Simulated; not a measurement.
A user runs the unnamed code on the (101) slab of Zr (cut from a parent of space group no. 194; 6 atoms in the cell) and asks whether the run is sound. The aim is a self-consistent single point with DFT, LDA (PW92), plane waves, default PAW files made with PBE.

Cell that was meant: a = 3.2392 Å, b = 6.1028 Å, c = 22.9867 Å, α = 90.00°, β = 90.00°, γ = 74.61°.

Part of the input:

Unnamed-code input:
```yaml
    - { symbol: Zr, position: [0.259542, 0.994172, 0.650805] }
basis:
  ecutwfc: 420.0
  ecutrho_ratio: 2
kpoints:
  mp_grid: { grid: [9, 5, 1] }
hamiltonian:
```

The program printed (abridged):

```
WARN basis.ecutrho_ratio = 2 (ecutrho = 840 eV) is below the records' recommended cutoff
   [... lines left out ...]
k-points: 23 of 45 (time reversal used)
PAW frozen core: Zr, regenerated for the run's functional, and the local potential with it
Initial density: superposition of atomic densities (neutral atoms: chi_scale 0, normalization atom), corrected by the library's trained network
Initial wavefunctions: pseudopotential atomic-orbital guess
Eigensolver: davidson
Functional: x = slater, c = lda
SCF iter   1: F=—  HF=-24458.220987 eV  |F-HF|=—  |Δ(HF+E_count)|=         —  Δρ=5.58e-3  dr2=7.56e-1  ethr=1.77e-3  ⟨swp⟩=9.1  Hψ=4825  notcnv=0
all-band conjugate gradients solve this SCF's bands
preconditioner: auto → LDOS
SCF iter   2: F=—  HF=-24458.186730 eV  |F-HF|=—  |Δ(HF+E_count)|=   3.43e-2  S|Δr|=    0.00e0  Δρ=2.07e-3  dr2=5.43e-2  ethr=1.05e-3  ⟨swp⟩=1.1  Hψ=1213  notcnv=0
   [... lines left out ...]
SCF iter   6: F=—  HF=-24458.182075 eV  |F-HF|=—  |Δ(HF+E_count)|=   6.08e-5  S|Δr|=    0.00e0  Δρ=1.48e-5  dr2=3.69e-6  ethr=3.72e-8  ⟨swp⟩=2.4  Hψ=1600  notcnv=0
SCF iter   7: F=—  HF=-24458.182075 eV  |F-HF|=—  |Δ(HF+E_count)|=   2.97e-9  S|Δr|=    0.00e0  Δρ=4.99e-6  dr2=3.03e-7  ethr=5.13e-9  ⟨swp⟩=2.2  Hψ=1394  notcnv=0
SCF iter   8: F=-24458.182075 eV  HF=-24458.182075 eV  |F-HF|=3.47e-8  |Δ(HF+E_count)|=   2.68e-8  S|Δr|=    0.00e0  Δρ=2.25e-6  dr2=6.72e-8  ethr=1.39e-10  ⟨swp⟩=14.3  Hψ=4537  notcnv=0
SCF 1 converged in 8 iterations: F = -24458.182075 eV  dr2 = 6.72e-8
Stability not checked (fill_not_monotonic)
Free energy (F): -24458.182075 eV
Internal energy: -24458.182413 eV  (E = F + TS)
E sigma→0 (E₀):  -24458.182188 eV
Entropy (-TS):   0.000338 eV (0.056 meV/atom)
Fermi energy:    2.121371 eV
--- Forces (eV/Å), atoms counted from 1 ---
  atom   1  Zr    -0.05772787     0.08126522     1.78897711
  atom   2  Zr     0.31754682    -0.53777469    -0.17177189
  atom   3  Zr    -0.43311022     0.37219665    -0.44886406
   [... lines left out ...]
  P = ⅓ Tr σ = -4.1608 GPa (-41.608 kbar)
  The stress holds the Pulay correction, which leaves out the density cutoff's part. Without it, at fixed plane waves, as pw.x and ABINIT print it …
settings of this run that can trade accuracy for cost: basis.ecutrho_ratio < 4. Do not mix this run's numbers with those of runs without the same settings …
```

### Question
Is this run sound? If not, what is wrong?

### Answer
The results printed here are sound, but the density cutoff is set below the recommended one, which is a risk in general. The density and potential grid has to resolve products of orbitals and any augmentation charge. In this run the coarser grid does no visible harm: it converged in 8 iterations, and against the default density cutoff the free energy is nearly the same (within 1 meV/atom) and the largest force stays at 1.792 eV/Å. The full log also holds (shortened here): “WARN basis.ecutrho_ratio = 2 (ecutrho = 840 eV) is below the records' recommended cutoff”.

To be safe, restore the default density cutoff by taking out this line:
```diff
-  ecutrho_ratio: 2
```

With that input, the run converged in 8 iterations: free energy E − TS (on the zero of these files) -24458.1820 eV; Fermi level (on the code's own zero) 2.12 eV; pressure averaged over the cell with its vacuum -4.16 GPa; largest force (vector length) 1.792 eV/Å (DFT, LDA (PW92), plane waves, default PAW files made with PBE).

On both inputs: the starting cell comes from a database of computed structures (which also holds hypothetical and non-ambient phases and stackings), without a prior relaxation at this level. The slab is cut from that crystal, and its faces are unrelaxed. Its atoms were displaced at random. Forces in this geometry exceed 1 eV/Å.
